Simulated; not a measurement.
Here is the system:

Host crystal: rock-salt TiC, a metal or without a clear band gap (PBE).

End structure of H on the 1x1 (100) surface of rock-salt TiC (cut with top plane C + Ti), one in a 2x2 cell, started at the site 'bridge C-Ti (span 2.2 Å)':

```xyz
33
Lattice="6.1278 0.0000 0.0000 0.0000 6.1278 0.0000 0.0000 0.0000 25.5000" Properties=species:S:1:pos:R:3 pbc="T T T"
C      0.0000     0.0000     9.4610
C      0.0000     3.0639     9.4610
C      3.0639     0.0000     9.4610
C      3.0639     3.0639     9.4610
Ti     1.5320     1.5320     9.5815
Ti     1.5320     4.5959     9.5815
Ti     4.5959     1.5320     9.5815
Ti     4.5959     4.5959     9.5815
C      1.5320     1.5320    11.6665
C      1.5320     4.5959    11.6665
C      4.5959     1.5320    11.6665
C      4.5959     4.5959    11.6665
Ti     0.0000     0.0000    11.6842
Ti     0.0000     3.0639    11.6842
Ti     3.0639     0.0000    11.6842
Ti     3.0639     3.0639    11.6842
C      0.0023     0.0023    13.8420
C      0.0027     3.0623    13.8427
C      3.0623     0.0027    13.8427
C      3.0619     3.0619    13.8435
Ti     1.5312     1.5312    13.8186
Ti     1.5327     4.5959    13.8120
Ti     4.5959     1.5327    13.8120
Ti     4.5962     4.5962    13.7935
C      1.5362     1.5362    16.0950
C      1.5338     4.5977    16.0337
C      4.5977     1.5338    16.0337
C      4.5988     4.5988    16.0343
Ti    -0.0232    -0.0232    15.9020
Ti    -0.0230     3.0903    15.9031
Ti     3.0903    -0.0230    15.9031
Ti     3.0901     3.0901    15.9044
H      1.4732     1.4732    17.2168
```

Slab: 33 atoms, 6.6 Å thick at the start under the adsorbate (thin: gaps and levels are the slab's own); k 5x5x1, smearing 0.1 eV, dipole-corrected; 16 atoms held, the rest relaxed; symmetry of the start imposed; no spin, no spin-orbit, no U, no dispersion correction. At the end it is bonded to C. In PBE it is, or lies within 0.03 eV of, the lowest of the starts that converged.

A negative adsorption energy means that the adsorbate is more stable on the surface than in its reference.

Q: Estimate the change of the work function that PBE returns for this input.

A: -0.69 eV

Q: What work function of the top face does PBE give?

A: 3.76 eV

Q: Predict the adsorption energy against ½ H2(g) from PBE.

A: -0.47 eV

Q: Estimate the change of the step from the bottom to the top vacuum level, against the clean slab that PBE returns for this input.

A: -0.67 eV
